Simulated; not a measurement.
A structure of (BaTiO3)2/(SrVO3)2 cubic perovskite (001) superlattice on SrVO3 (BaTiO3 held in this type, which need not be the stable form; untilted, as the cell's symmetry holds it, where a distortion can lie lower) off equilibrium:

```xyz
20
Lattice="3.8582 0.0000 0.0000 0.0000 3.8582 0.0000 0.0000 0.0000 16.0091" Properties=species:S:1:pos:R:3 pbc="T T T"
Ba     0.0000     0.0000     0.0000
O      1.9291     1.9291     0.0000
Ti     1.9291     1.9291     2.0732
O      1.9291     0.0000     2.0732
O      0.0000     1.9291     2.0732
Ba     0.0000     0.0000     4.1463
O      1.9291     1.9291     4.1463
Ti     1.9291     1.9291     6.2195
O      1.9291     0.0000     6.2195
O      0.0000     1.9291     6.2195
Sr     0.0000     0.0000     8.2206
O      1.9291     1.9291     8.2206
V      1.9291     1.9291    10.1497
O      1.9291     0.0000    10.1497
O      0.0000     1.9291    10.1497
Sr     0.0000     0.0000    12.0789
O      1.9291     1.9291    12.0789
V      1.9291     1.9291    14.0080
O      1.9291     0.0000    14.0080
O      0.0000     1.9291    14.0080
```

Method: PBE (plane waves to 420 eV, PAW). Scalar-relativistic, without spin–orbit coupling; the runs are not spin-polarised. Its k-point mesh 10×10×3, Fermi–Dirac width 0.05 eV.

Problem. What forces act on the atoms (eV/Å, in the order given), and what is the pressure?

Solution. 
| atom | Fx | Fy | Fz |
|---|---|---|---|
| Ba1 | 0.000 | 0.000 | 0.293 |
| O2 | 0.000 | 0.000 | -0.023 |
| Ti3 | 0.000 | 0.000 | 0.156 |
| O4 | 0.000 | 0.000 | -0.040 |
| O5 | 0.000 | 0.000 | -0.040 |
| Ba6 | 0.000 | 0.000 | -0.028 |
| O7 | 0.000 | 0.000 | -0.080 |
| Ti8 | 0.000 | 0.000 | -0.240 |
| O9 | 0.000 | 0.000 | 0.268 |
| O10 | 0.000 | 0.000 | 0.268 |
| Sr11 | 0.000 | 0.000 | -0.223 |
| O12 | 0.000 | 0.000 | -0.113 |
| V13 | 0.000 | 0.000 | 0.310 |
| O14 | 0.000 | 0.000 | -0.010 |
| O15 | 0.000 | 0.000 | -0.010 |
| Sr16 | 0.000 | 0.000 | 0.020 |
| O17 | 0.000 | 0.000 | 0.047 |
| V18 | 0.000 | 0.000 | -0.060 |
| O19 | 0.000 | 0.000 | -0.246 |
| O20 | 0.000 | 0.000 | -0.246 |

Pressure: 5.44 GPa.
